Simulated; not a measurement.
Worked example: relaxation of cell and atoms of VCu3S4 (P-43m, 8 atoms in the cell).

Method: PBEsol, PAW files made with PBE (plane waves).

```
CELL_PARAMETERS angstrom
      5.36988     0.00000     0.00000
      0.00000     5.36988     0.00000
      0.00000     0.00000     5.36988
ATOMIC_POSITIONS crystal
  V  0.00000 0.00000 0.00000
  Cu 0.00000 0.50000 0.00000
  Cu 0.50000 0.00000 0.00000
  Cu 0.00000 0.00000 0.50000
  S  0.76292 0.23708 0.76292
  S  0.23708 0.23708 0.23708
  S  0.23708 0.76292 0.76292
  S  0.76292 0.76292 0.23708
```

Reference input (self-consistent single point, DFT, PBEsol, plane waves, PAW files made with PBE): kpoints.mp_grid.grid = 5 5 5; hamiltonian.xc = pbesol; hamiltonian.pseudopotentials = {kind: paw} (the program's default PAW files); scf.occupations.method = fermi_dirac; scf.occupations.width = 0.0037 Ry. This run's input differs from it in these lines:

```diff
@@ -21,2 +21,4 @@
   occupations: { method: fermi_dirac, width: 0.0037 Ry }
+relax:
+  cell: {}
 output:
```

Output, abridged:

```
   [... SCF lines of the steps left out ...]
relax step   1: F+E_penalty+E_count = -26196.19392648 eV  Δ(F+E_penalty+E_count) = +0.000e0 eV  max|allowed force component| = 4.915e-2 eV/Å  Δτ_max = 0.0000 Å  P = -1.637 GPa  Ω = 154.844 Å³  (14 SCF iters, dr2 threshold 1.00e-7 eV, accepted)
relax step   2: F+E_penalty+E_count = -26196.21138942 eV  Δ(F+E_penalty+E_count) = -1.746e-2 eV  max|allowed force component| = 3.343e-2 eV/Å  Δτ_max = 0.0114 Å  P = -0.799 GPa  Ω = 152.278 Å³  energy of the carried Pulay correction = +1.115e-3 eV  [...]
relax step   3: F+E_penalty+E_count = -26196.21634599 eV  Δ(F+E_penalty+E_count) = -4.957e-3 eV  max|allowed force component| = 1.110e-3 eV/Å  Δτ_max = 0.0074 Å  P = +0.030 GPa  Ω = 150.244 Å³  energy of the carried Pulay correction = +2.011e-3 eV  [...]
relax step   4: F+E_penalty+E_count = -26196.21436613 eV  Δ(F+E_penalty+E_count) = +1.980e-3 eV  max|allowed force component| = 7.673e-4 eV/Å  Δτ_max = 0.0000 Å  P = +0.029 GPa  Ω = 150.244 Å³  stress off target by 2.90e-2 GPa  SCF on the basis [...]
basis re-selected at this cell: Δ(F+E_penalty+E_count) = +1.980e-3 eV, ΔP = -0.001 GPa vs the last step
the relaxation is at rest under the 24 symmetry operations that the run kept from its start: a minimum is not shown …
Free energy (F): -26196.214366 eV
Internal energy: -26196.214365 eV  (E = F + TS)
E sigma→0 (E₀):  -26196.214365 eV
Entropy (-TS):   -0.000001 eV (-0.000 meV/atom)
Fermi energy:    8.070410 eV
--- Forces (eV/Å), atoms counted from 1 ---
  atom   1  V     -0.00000000     0.00000000    -0.00000000
   [... lines left out ...]
  cell:  # Å, volume = 150.2439 Å³
   [... lines left out ...]
    - { symbol: S, position: [0.7608989921258369, 0.23910100787416302, 0.7608989921258369] }
    - { symbol: S, position: [0.23910100787416302, 0.23910100787416302, 0.23910100787416302] }
    - { symbol: S, position: [0.23910100787416302, 0.7608989921258369, 0.7608989921258369] }
    - { symbol: S, position: [0.7608989921258369, 0.7608989921258369, 0.23910100787416302] }
```

The run converged. 

Summary of the result:
- Free energy E − TS (on the zero of these files) = -26196.2144 eV
- Gap on the k-point mesh = 1.24 eV
- Pressure = 0.03 GPa
- Largest force (vector length) = 0.001 eV/Å
- Final cell = a = 5.3162 Å, b = 5.3162 Å, c = 5.3162 Å, α = 90.00°, β = 90.00°, γ = 90.00°
- Final volume per atom = 18.78 Å³
- Relaxation steps = 4

The starting cell comes from a database of computed structures (which also holds hypothetical and non-ambient phases and stackings), without a prior relaxation at this level. The relaxation keeps the symmetry of its start, so its end need not be a minimum. The program's pressure includes its estimate of the finite-basis (Pulay) stress.

Cost on one core of a shared machine: roughly 90 s.

Keys are those of the program.
